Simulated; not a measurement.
We look at the formation energy of InPd (CsCl type, Pm-3m) from the elements. Reaction: In (I4/mmm) + Pd (fcc) → InPd (CsCl type). A negative value means that the right-hand side lies lower. The value is per atom of the solid.

InPd (CsCl type, Pm-3m), 2 atoms in the cell; this is a cell whose start was taken from, or built on, an entry of a structure database, and that this text hasn't matched to a measured one, k-point mesh 14×14×14 on the run's own vectors.
```
CELL_PARAMETERS angstrom
      3.30607     0.00000     0.00000
      0.00000     3.30607     0.00000
      0.00000     0.00000     3.30607
ATOMIC_POSITIONS crystal
  In 0.00000 0.00000 0.00000
  Pd 0.50000 0.50000 0.50000
```

In (I4/mmm), 1 atom in the cell, k-point mesh 24×24×24 on the run's own vectors. Conventional cell: a = 3.4180 Å, b = 3.4180 Å, c = 4.7125 Å, α = 90.00°, β = 90.00°, γ = 90.00°. This cell is fcc slightly squeezed along c, whereas real indium, of the same space group, is fcc stretched along c; the formation energy is counted from the squeezed cell.

Pd (fcc, Fm-3m), 1 atom in the cell, k-point mesh 26×26×26 on the run's own vectors. Conventional cell: a = 3.9454 Å, b = 3.9454 Å, c = 3.9454 Å, α = 90.00°, β = 90.00°, γ = 90.00°.

Plane-wave PAW calculations with the program, its PAW set soft_1, cutoff 500 eV. The structures are at rest with PBE; other levels are single points on them. Neutral cells; Fermi-Dirac smearing of at most 0.10 eV in the solids, energies taken to zero width. The lattices are those relaxed with PBE, so at other levels the solids can be strained. A dispersion term (D3(BJ), or D4 for r2SCAN) was computed beside these levels and is taken off wherever the name lacks it. Space groups of crystals are read within 0.01 Å. Static lattices, no vibrational contributions. The runs are scalar-relativistic, without spin-orbit coupling.

Problem. Give the value at the level r2SCAN.

Solution. -0.57 eV/atom, for In (I4/mmm) + Pd (fcc) → InPd (CsCl type).
